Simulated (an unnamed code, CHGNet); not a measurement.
For CaC₂ (I4/mmm, No. 139, 3 atoms in the cell; start mp-2482), the machine-learned potential CHGNet 0.3.0 (trained on PBE and PBE+U data) gives:

| Property | Value |
|---|---|
| lattice parameter a | 3.891 Å |
| c axis length | 6.390 Å |

Question: What does PBE-D4 in the unnamed code (plane waves, PAW) give for the same quantities?

Answer: 
- lattice constant a: 3.849 Å (drops by 1.1 %)
- lattice parameter c: 6.362 Å (falls by 0.4 %)

Changes are worked out from the printed values.

Unless a cell is named, each level is at its own relaxed cell (CHGNet 0.3.0 16.12, PBE-D4 15.71 Å³/atom).

Caveats: the relaxation could not lower the start's symmetry, so the cell can be a saddle point above a distorted one (CHGNet 0.3.0, PBE-D4). The unnamed code's density-functional and Hartree–Fock values are scalar-relativistic unless marked +SOC, with PAW data made under PBE.

A start named mp-… is a Materials Project structure, which need not be a measured phase.

The unnamed code is a program for electronic structure.
